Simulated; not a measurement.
Cell and atoms of liquid or glassy (it is in mid-quench) Al40La4Ni6: The frame is taken from the quench, at a set temperature of 1305 K (mean kinetic temperature of the ramp that ends there 1334 K), run with the CHGNet potential and a short-range wall. The volume is set by the preparation, not predicted. It is a model cell: composition and starting density were chosen by hand, and all elements were melted together. Levels lie close to the Fermi energy in this frame, and no moments were tried. The stretch lasted under a few ps.

```xyz
50
Lattice="9.5944 0.0000 0.0000 0.0000 9.5944 0.0000 0.0000 0.0000 9.5944" Properties=species:S:1:pos:R:3 pbc="T T T"
Al     1.2630     4.7898     2.6838
Al     6.7498     5.1581     5.2056
Al     7.3305     7.2862     2.4331
Al     0.9379     8.6367     8.9785
Al     3.2280     3.8831     5.4032
Al     6.2901     7.6827     5.1445
Al     7.2738     3.2550     6.9827
Al     3.0088     0.4079     0.5319
Al     5.8204     2.8282     4.6168
Al     6.2785     6.3881     7.7476
Al     2.4997     6.7947     0.7157
Al     0.1868     8.3458     2.0746
Al     3.9834     2.2016     3.0155
Al     8.1312     4.6937     2.5214
Al     0.6948     1.7886     6.2207
Al     3.0632     1.1286     5.4847
Al     9.1511     5.7744     0.5459
Al     8.0530     9.1486     3.9488
Al     2.5812     2.3901     8.4252
Al     1.6132     0.8463     3.2444
Al     5.9855     0.7750     6.0533
Al     6.6520     4.5271     9.5251
Al     7.9982     7.9635     9.2319
Al     8.2096     9.2933     6.5985
Al     5.3020     7.3436     0.5201
Al     8.7260     2.1623     3.0166
Al     9.2798     3.9489     5.2270
Al     1.7287     5.9017     5.5878
Al     3.2628     5.0691     7.6393
Al     4.9340     2.9591     7.4709
Al     1.0027     8.5669     6.0514
Al     3.8939     7.7737     8.2213
Al     8.7813     6.5786     7.2538
Al     9.1241     6.8078     4.1991
Al     0.4677     4.3331     7.7495
Al     6.3012     2.7088     1.6989
Al     2.0897     7.4222     3.5295
Al     3.8257     3.7142     0.3728
Al     1.5977     2.6243     1.4947
Al     3.5814     8.2750     5.8760
La     4.5963     5.3563     3.0063
La     4.8660     9.0545     2.9270
La     8.7525     1.9580     9.2114
La     5.7264     0.7625     8.7600
Ni     1.5876     6.7367     7.8905
Ni     7.6304     0.1173     1.5658
Ni     1.7931     4.7428     0.0180
Ni     2.1661     0.3277     7.6727
Ni     1.6884     2.8250     4.2789
Ni     8.0149     1.9071     5.4723
```

These are PBE, scalar-relativistic without spin-orbit coupling (plane waves to 420 eV, PAW) values and carry that method's errors. Sampling: one k-point at (1/4, 1/4, 1/4); Fermi-Dirac width 0.1 eV; no spin polarisation. One k-point is coarse where levels lie close to the Fermi energy, as here: forces can move by some tenths of an eV/Å on a denser mesh.

What static pressure (without the ions' kinetic part) does the frame have on this sampling and cutoff?

49.9 kbar

Give the DFT forces beside those of the CHGNet potential, and the mean absolute difference of the components.


| atom | Fx | Fy | Fz | Fx CHGNet | Fy CHGNet | Fz CHGNet |
|---|---|---|---|---|---|---|
| Al1 | -0.30 | 0.98 | 0.26 | 0.22 | 0.87 | 0.52 |
| Al2 | 0.57 | 0.27 | 0.40 | 0.58 | 0.46 | 0.06 |
| Al3 | -0.85 | -0.55 | -1.04 | -0.89 | -0.62 | -1.28 |
| Al4 | -0.94 | -0.14 | 0.91 | -0.56 | 0.01 | 0.61 |
| Al5 | 1.65 | -0.54 | 0.54 | 1.39 | -0.59 | -0.01 |
| Al6 | -0.21 | -0.39 | 0.94 | -0.39 | -0.37 | 1.00 |
| Al7 | 0.16 | 1.65 | 0.96 | 0.72 | 1.38 | 1.06 |
| Al8 | -0.75 | -0.14 | 0.54 | -0.48 | -0.37 | 0.39 |
| Al9 | 0.57 | 0.36 | -0.24 | 0.28 | 0.24 | -0.37 |
| Al10 | -0.95 | 0.14 | -0.71 | -0.93 | 0.18 | -0.69 |
| Al11 | 0.36 | 0.57 | 0.85 | 0.13 | 0.25 | 0.71 |
| Al12 | 0.03 | 0.55 | -1.08 | 0.02 | 0.79 | -1.24 |
| Al13 | -1.38 | 1.14 | -0.67 | -1.05 | 0.91 | -0.57 |
| Al14 | -0.85 | -0.48 | 0.85 | -1.10 | -0.31 | 0.82 |
| Al15 | -0.10 | -0.54 | 0.73 | -0.24 | -0.37 | 0.70 |
| Al16 | 1.09 | 0.52 | 0.03 | 0.84 | 0.48 | 0.25 |
| Al17 | 1.05 | 0.11 | -0.89 | 1.02 | 0.01 | -1.00 |
| Al18 | 0.08 | 2.08 | 0.54 | 0.18 | 2.35 | 0.15 |
| Al19 | -1.49 | 0.41 | -0.97 | -1.61 | -0.03 | -1.08 |
| Al20 | 0.00 | -2.44 | -0.40 | -0.09 | -2.20 | -0.06 |
| Al21 | -0.94 | -0.69 | -1.87 | -0.79 | -0.78 | -1.82 |
| Al22 | 0.09 | -0.02 | -0.03 | -0.13 | -0.07 | -0.02 |
| Al23 | -0.66 | 1.15 | 0.84 | -1.08 | 1.43 | 1.13 |
| Al24 | -0.09 | -0.15 | 0.68 | 0.04 | -0.01 | 0.96 |
| Al25 | 0.80 | -0.76 | 0.65 | 1.11 | -0.46 | 0.84 |
| Al26 | 0.15 | -0.54 | 0.28 | -0.01 | -0.64 | 0.12 |
| Al27 | -0.19 | 0.91 | -0.88 | 0.11 | 0.68 | -0.77 |
| Al28 | -0.53 | 0.22 | 0.18 | -0.49 | 0.42 | 0.16 |
| Al29 | 0.61 | 0.61 | 0.75 | 0.44 | 0.56 | 0.64 |
| Al30 | -1.66 | 2.02 | -1.52 | -1.43 | 2.11 | -1.21 |
| Al31 | -0.45 | -0.52 | -0.10 | -0.17 | -0.43 | -0.19 |
| Al32 | -0.97 | 0.28 | -0.26 | -1.00 | 0.46 | -0.12 |
| Al33 | 0.72 | 0.21 | -1.21 | 0.93 | 0.00 | -1.11 |
| Al34 | 0.29 | -0.95 | 1.03 | 0.21 | -1.12 | 0.98 |
| Al35 | 0.36 | 0.16 | -0.12 | 0.24 | 0.12 | 0.02 |
| Al36 | 0.03 | -0.81 | 0.68 | -0.02 | -0.95 | 0.57 |
| Al37 | 0.56 | 0.45 | -0.26 | 0.62 | 0.27 | -0.10 |
| Al38 | 2.01 | 0.44 | 1.51 | 2.12 | 0.47 | 1.50 |
| Al39 | -0.10 | 0.12 | -0.65 | 0.03 | 0.17 | -0.72 |
| Al40 | 0.97 | -0.35 | -1.28 | 0.77 | -0.53 | -1.13 |
| La41 | -0.05 | 0.35 | -0.53 | -0.01 | 0.07 | -0.32 |
| La42 | -0.90 | 0.07 | 0.35 | -0.24 | 0.56 | 0.26 |
| La43 | 1.26 | -0.30 | 0.68 | 1.38 | -0.33 | 0.46 |
| La44 | 0.20 | -1.59 | 2.73 | -0.15 | -2.15 | 2.59 |
| Ni45 | 0.51 | -0.52 | -0.26 | -0.19 | -0.46 | -0.21 |
| Ni46 | 0.06 | -0.16 | 0.30 | 0.05 | -0.20 | 0.36 |
| Ni47 | -0.74 | -1.25 | 0.80 | -0.79 | -0.83 | 0.59 |
| Ni48 | 1.16 | -0.37 | -0.88 | 0.80 | -0.45 | -0.74 |
| Ni49 | -0.93 | 0.09 | -1.33 | -0.80 | 0.52 | -1.31 |
| Ni50 | 0.68 | -1.66 | -1.82 | 0.43 | -1.52 | -1.36 |
(forces in eV/Å)
Mean absolute difference 0.178 eV/Å against an r.m.s. DFT component of 0.86 eV/Å.
